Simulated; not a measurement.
Surface energy of the (211) surface of tetragonal indium in its 1x1 cell, outermost plane spacing 1.43 Å in the ideal cut, worked from total energies, which count from the potentials' own zero.

The numbers are results of PBEsol, at the PBE geometry (plane waves to 420 eV, PAW), not measurements.

Model: 8-atom slab, 10.0 Å thick at the start (thin: the PBE relaxation changed the plane spacings right through to the middle, so no bulk-like layer is left and the surface energy, too, is this slab's own), 11x7x1 mesh, Fermi-Dirac 0.1 eV, dipole correction, single point; on the structure that PBE left under its start's symmetry; no spin, no spin-orbit, no U.

| quantity | value |
|---|---|
| slab, In8 | -44201.9763 eV |
| bulk cell, In, on the slab's in-plane mesh | -5525.3911 eV |
| area of one face | 19.264 Å² |

Task: What surface energy follows, as the mean over the slab's two faces?

Result: the slab holds N = 8 bulk cells, so E(slab) − N·E(bulk) = 1.153 eV. Divided by 2A = 38.53 Å² this is 29.9 meV/Å², and with 1 eV/Å² = 16.02 J/m², γ = 0.48 J/m².
